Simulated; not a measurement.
Start from K₂PtC₂ (space group P-3m1, No. 164; a cell from a computed database, its experimental status unchecked).

```
K2PtC2
1.0
    5.21043     0.00000     0.00000
   -2.60522     4.51237     0.00000
    0.00000     0.00000     5.22582
K Pt C
2 1 2
Direct
  0.33333   0.66667   0.77415
  0.66667   0.33333   0.22585
  0.00000   0.00000   0.50000
  0.00000   0.00000   0.87799
  0.00000   0.00000   0.12201
```

Cartesian axes are those of the cell as printed.

Computed with an electronic-structure code, PBE, PAW, cutoff 420 eV, without spin-orbit coupling, earlier PAW set.

Strains are applied to the cell and any free atomic positions relax; under biaxial strain the out-of-plane vector relaxes too.

One change was made to it. Results:

```tsv
quantity	base	after
band gap	0.93 eV	1.00 eV
energy relative to the base (free energy F)	0 meV/atom	+4.6 meV/atom
pressure (mean of the normal stresses, compression positive)	0.00 GPa	0.91 GPa
```

Task: Which change produced these results?
A. biaxial strain −2.29 %, plane normal [001], relaxed out of plane
B. biaxial strain −4.62 %, plane normal [001], relaxed out of plane
C. biaxial strain −1.53 %, plane normal [001], relaxed out of plane
D. isotropic strain +2.33 %

Result: A, biaxial strain −2.29 %, plane normal [001], relaxed out of plane. For comparison, the energy relative to the base in the other runs: isotropic strain +2.33 % gives +18 meV/atom; biaxial strain −1.53 %, plane normal [001], relaxed out of plane gives +2.0 meV/atom; biaxial strain −4.62 %, plane normal [001], relaxed out of plane gives +20 meV/atom.

Spin-orbit coupling, missing from the scalar runs, can matter with Pt. Whether these cells are dynamically stable was not tested.
